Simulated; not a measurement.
Start of a relaxation of (Ti,Zr)Si2 alloy cell TiZr7Si16 (ZrSi2 (C49) type start), prepared with a machine-learned potential:

```
CELL_PARAMETERS angstrom
      5.47943     7.53952    -0.00311
      5.47722    -7.53630    -3.64622
     -1.81839     7.53656    -7.28193
ATOMIC_POSITIONS crystal
  Zr 0.93574 0.23243 0.50863
  Zr 0.30984 0.48538 0.38213
  Zr 0.43641 0.23326 0.00816
  Zr 0.06015 0.98086 0.13146
  Zr 0.18618 0.73339 0.75813
  Zr 0.68706 0.73329 0.25966
  Ti 0.81089 0.48356 0.88420
  Zr 0.56143 0.98509 0.63443
  Ti 0.56411 0.76644 0.99080
  Zr 0.93859 0.01674 0.86684
  Zr 0.06516 0.76462 0.49287
  Zr 0.68794 0.51671 0.61534
  Zr 0.81357 0.26491 0.24057
  Zr 0.31485 0.26914 0.74354
  Zr 0.43926 0.01757 0.36637
  Zr 0.18882 0.51661 0.11687
  Si 0.23905 0.97499 0.63798
  Si 0.61466 0.22423 0.51515
  Si 0.73541 0.96739 0.13405
  Si 0.37021 0.72476 0.25603
  Si 0.49120 0.48194 0.88876
  Si 0.98791 0.47281 0.39005
  Si 0.11370 0.22402 0.01316
  Si 0.85499 0.72387 0.76682
  Si 0.26130 0.02598 0.86184
  Si 0.63959 0.28261 0.74095
  Si 0.76034 0.02577 0.35985
  Si 0.38709 0.77719 0.48495
  Si 0.52001 0.52613 0.10818
  Si 0.00479 0.52524 0.61897
  Si 0.13595 0.27501 0.23702
  Si 0.88380 0.76806 0.98624
  Si 0.50063 0.75201 0.75423
  Si 0.87451 0.99819 0.62443
  Si 0.00113 0.75092 0.25127
  Si 0.62295 0.49849 0.37398
  Si 0.75122 0.25373 0.99769
  Si 0.25080 0.25255 0.50007
  Si 0.37679 0.99539 0.12183
  Si 0.11926 0.50029 0.87570
  Si 0.99821 0.25460 0.75317
  Si 0.37387 0.49908 0.62373
  Si 0.50049 0.25181 0.25057
  Si 0.12420 0.99745 0.37493
  Si 0.25574 0.74970 0.99930
  Si 0.75205 0.75151 0.50102
  Si 0.87437 0.49799 0.12077
  Si 0.62378 0.99627 0.87732
```

Calculation: PBE (plane waves to 420 eV, PAW). No spin–orbit coupling; the runs are not spin-polarised. Its k-point mesh 4×4×4, Fermi–Dirac width 0.05 eV.

Held fixed: nothing of the cell; free forces relaxed under 0.03 eV/Å.

What does it relax into, and how much energy is released?

The energy falls by 0.584 eV, and the end has space group P-1.

```
CELL_PARAMETERS angstrom
      5.52674     7.33106    -0.00067
      5.52622    -7.33036    -3.67165
     -1.83988     7.33002    -7.33931
ATOMIC_POSITIONS crystal
  Zr 0.93577 0.23322 0.50774
  Zr 0.31038 0.48470 0.38229
  Zr 0.43637 0.23402 0.00797
  Zr 0.06028 0.98127 0.13165
  Zr 0.18503 0.73424 0.75894
  Zr 0.68532 0.73422 0.25883
  Ti 0.81235 0.48224 0.88341
  Zr 0.56111 0.98476 0.63445
  Ti 0.56265 0.76776 0.99159
  Zr 0.93863 0.01598 0.86703
  Zr 0.06462 0.76530 0.49271
  Zr 0.68968 0.51578 0.61617
  Zr 0.81389 0.26524 0.24055
  Zr 0.31472 0.26873 0.74335
  Zr 0.43923 0.01678 0.36726
  Zr 0.18997 0.51576 0.11606
  Si 0.23409 0.97907 0.63658
  Si 0.61045 0.22754 0.51289
  Si 0.72989 0.97274 0.13278
  Si 0.36379 0.72919 0.25536
  Si 0.48926 0.48507 0.88674
  Si 0.98506 0.47639 0.38694
  Si 0.10913 0.22734 0.01118
  Si 0.85107 0.72585 0.76600
  Si 0.26587 0.02266 0.86382
  Si 0.64511 0.27726 0.74222
  Si 0.76455 0.02246 0.36211
  Si 0.38994 0.77361 0.48806
  Si 0.52393 0.52415 0.10900
  Si 0.01121 0.52081 0.61964
  Si 0.14091 0.27093 0.23842
  Si 0.88574 0.76493 0.98826
  Si 0.50038 0.75028 0.75354
  Si 0.87500 0.99975 0.62522
  Si 0.00007 0.74901 0.25005
  Si 0.62475 0.49991 0.37442
  Si 0.75114 0.25362 0.99786
  Si 0.24990 0.25077 0.50022
  Si 0.37741 0.99682 0.12297
  Si 0.12001 0.50038 0.87550
  Si 0.99759 0.25318 0.75203
  Si 0.37493 0.50099 0.62495
  Si 0.50000 0.25025 0.24978
  Si 0.12510 0.99923 0.37478
  Si 0.25499 0.74962 0.99950
  Si 0.75025 0.75009 0.50058
  Si 0.87462 0.49972 0.12146
  Si 0.62386 0.99638 0.87714
```
